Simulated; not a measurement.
Starting structure for Li on the 1x1 (110) surface of 3C silicon carbide (cut with top plane C + Si), one in a 2x2 cell, started at the site 'hollow Si'.

Host crystal: 3C silicon carbide, with a band gap (PBE, scalar-relativistic without spin-orbit coupling).

```xyz
49
Lattice="6.1943 0.0000 0.0000 0.0000 8.7600 0.0000 0.0000 0.0000 27.0000" Properties=species:S:1:pos:R:3 pbc="T T T"
C      0.0000     3.2273     9.6400
C      0.0000     7.6073     9.6400
C      3.0971     3.2273     9.6400
C      3.0971     7.6073     9.6400
Si     1.5486     2.3762     9.8826
Si     1.5486     6.7562     9.8826
Si     4.6457     2.3762     9.8826
Si     4.6457     6.7562     9.8826
C      1.5486     1.0384    11.1621
C      1.5486     5.4184    11.1621
C      4.6457     1.0384    11.1621
C      4.6457     5.4184    11.1621
Si     0.0000    -0.0299    11.1216
Si     0.0000     4.3501    11.1216
Si     3.0971    -0.0299    11.1216
Si     3.0971     4.3501    11.1216
C      0.0000     3.2647    12.7216
C      0.0000     7.6447    12.7216
C      3.0971     3.2647    12.7216
C      3.0971     7.6447    12.7216
Si     1.5486     2.1693    12.7410
Si     1.5486     6.5493    12.7410
Si     4.6457     2.1693    12.7410
Si     4.6457     6.5493    12.7410
C      1.5486     1.0745    14.2783
C      1.5486     5.4545    14.2783
C      4.6457     1.0745    14.2783
C      4.6457     5.4545    14.2783
Si     0.0000    -0.0209    14.2591
Si     0.0000     4.3591    14.2591
Si     3.0971    -0.0209    14.2591
Si     3.0971     4.3591    14.2591
C      0.0000     3.2281    15.8378
C      0.0000     7.6081    15.8378
C      3.0971     3.2281    15.8378
C      3.0971     7.6081    15.8378
Si     1.5486     2.1597    15.8784
Si     1.5486     6.5397    15.8784
Si     4.6457     2.1597    15.8784
Si     4.6457     6.5397    15.8784
C      1.5486     1.0368    17.3600
C      1.5486     5.4168    17.3600
C      4.6457     1.0368    17.3600
C      4.6457     5.4168    17.3600
Si     0.0000     0.1858    17.1174
Si     0.0000     4.5658    17.1174
Si     3.0971     0.1858    17.1174
Si     3.0971     4.5658    17.1174
Li     0.0000     1.0368    19.4200
```

Level of theory: PBE (plane waves to 420 eV, PAW).

Set-up: 49 atoms, 7.7 Å thick at the start under the adsorbate (thin: gaps and levels are the slab's own); mesh 3x3x1; 0.01 eV smearing; dipole correction on; 24 atoms held, the rest relaxed; start symmetry kept, larger cells not searched; spin-polarised, no spin-orbit, no U, no dispersion correction. Held atoms (counted from 1): 1, 2, 3, 4, 5, 6, 7, 8, 9, 10, 11, 12, 13, 14, 15, 16, 17, 18, 19, 20, 21, 22, 23, 24.

### Question
Which atoms move most when this structure relaxes, how far, and what energy is gained?

### Answer
the energy falls by 0.90 eV. The run ends with a moment of 0.0 μB a cell, a value that depends on the mesh. At the end it is bonded to 2 C + Si. In PBE it is, or lies within 0.03 eV of, the lowest of the starts that converged. Moves over a fifth of the largest (Å, atoms counted from 1):

```csv
atom,Δx,Δy,Δz
Li49,0.00,1.05,-0.85
```

Path of the relaxation:

```
step  E − E_final (eV)
----  ----------------
1                0.900
2                0.575
3                0.301
4                0.191
6                0.049
7                0.013
8                0.000
9                0.000
```
